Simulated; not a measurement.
KNbO3, pressure series

Base system: KNbO$_{3}$ (space group P4mm, No. 99; a = 3.992 Å, c = 4.229 Å).

Cell and atoms are relaxed at each pressure.

Calculations: PBE, no spin-orbit coupling, earlier PAW set.

```
variant               density  smallest direct gap  shortest interatomic distance
-----------------  ----------  -------------------  -----------------------------
base               4.44 g/cm³              2.48 eV                       183.2 pm
pressure −2 GPa    3.60 g/cm³              2.63 eV                       179.1 pm
pressure −1 GPa    3.71 g/cm³              2.65 eV                       179.1 pm
pressure 0.9 GPa   4.49 g/cm³              2.48 eV                       184.0 pm
pressure 2.1 GPa   4.55 g/cm³              2.47 eV                       184.8 pm
pressure 4.5 GPa   4.64 g/cm³              2.48 eV                       186.0 pm
pressure 9 GPa     4.77 g/cm³              2.48 eV                       187.4 pm
pressure 15 GPa    4.91 g/cm³              2.46 eV                       188.5 pm
pressure 22.5 GPa  5.07 g/cm³              2.43 eV                       188.6 pm
pressure 30 GPa    5.21 g/cm³              2.44 eV                       187.6 pm
```

Load acts through the strain it causes; cell and atoms are relaxed under it. No phonon test of stability was made. No other phases were tried under pressure. This is not the structure that KNbO3 has at room temperature and ambient pressure.
